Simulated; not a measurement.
## Ga2S3: response to strain and stress

The reference is Ga2S3 (space group P-3m1, No. 164; a = 3.537 Å, c = 9.226 Å). Axes: x lies along a and z along c of the hexagonal cell.

Atoms relax in every strained cell; under biaxial strain the out-of-plane vector relaxes, under stress the whole cell.

Level of theory: r2SCAN, no spin-orbit coupling.

```tsv
change	band gap	smallest direct gap	gap character
base	0.71 eV	1.09 eV	indirect, K–Γ (53 % along) → M
biaxial strain −4.75 %, plane normal [001]	0.40 eV	0.99 eV	indirect, A–L (21 % along) → M
biaxial strain −1.46 %, plane normal [001]	0.65 eV	1.07 eV	indirect, A–L (31 % along) → M
biaxial strain +4.00 %, plane normal [001]	0.44 eV	1.02 eV	indirect, Γ → M
biaxial strain +4.08 %, plane normal [001]	0.44 eV	1.01 eV	…
isotropic strain −0.99 %	0.65 eV	1.06 eV	indirect, A–L (31 % along) → M
isotropic strain −0.92 %	0.65 eV	1.06 eV	…
uniaxial strain ε_xx = −0.77 %	0.67 eV	1.08 eV	indirect, k = (0, 0.182, -1/2) in the run's primitive reciprocal basis → V₂
tensor shear ε_yz = +0.63 %	0.70 eV	1.09 eV	…
```

Question: Complete the table.

Answer: 
- biaxial strain +4.08 %, plane normal [001], gap character: indirect, Γ → M
- isotropic strain −0.92 %, gap character: indirect, A–L (31 % along) → M
- tensor shear ε_yz = +0.63 %, gap character: indirect, Γ–C (47 % along) → Y₂

Relaxations can't break the symmetry they start with, and stability was not tested. So far from ambient conditions the real material may have changed phase. The base is a generated model structure; Ga2S3 need not exist in this form. Labels are those of the standard path for the cell's own space group.
